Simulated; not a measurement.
Base system: Hf₂C (space group P4/nmm, No. 129; a = 3.600 Å, c = 6.807 Å; a hypothetical phase, not in the database extracts checked). Axes: x, y, z lie along a, b, c of the conventional cell.

Computed with an electronic-structure code, PBE-D3(BJ), PAW, cutoff 420 eV, no SOC.

Strains are applied to the cell and any free atomic positions relax; under biaxial strain the out-of-plane vector relaxes too; under stress the whole cell relaxes.

One change was made to it. Results:

```tsv
quantity	base	after
volume per atom	14.70 Å³	14.64 Å³
band gap	zero	zero
```

Question: Name the change that was made.
A. biaxial strain −0.86 %, plane normal [001], relaxed out of plane
B. uniaxial strain ε_yy = −1.59 %
C. uniaxial stress, 3 GPa compression along z
D. isotropic strain −2.34 %

Answer: C, uniaxial stress, 3 GPa compression along z. For comparison, the volume per atom in the other runs: biaxial strain −0.86 %, plane normal [001], relaxed out of plane gives 14.51 Å³; uniaxial strain ε_yy = −1.59 % gives 14.47 Å³; isotropic strain −2.34 % gives 13.69 Å³.

Without a gap, meshes like the base's 13×13×7 leave anisotropic stresses uncertain by several tenths of a GPa, and small strain energies with them. Beyond what the load breaks, stability against distortions was not tested. The final runs are not spin-polarised. The program warned that a D3 coordination switch lies within reach, so dispersion energies are less smooth here.
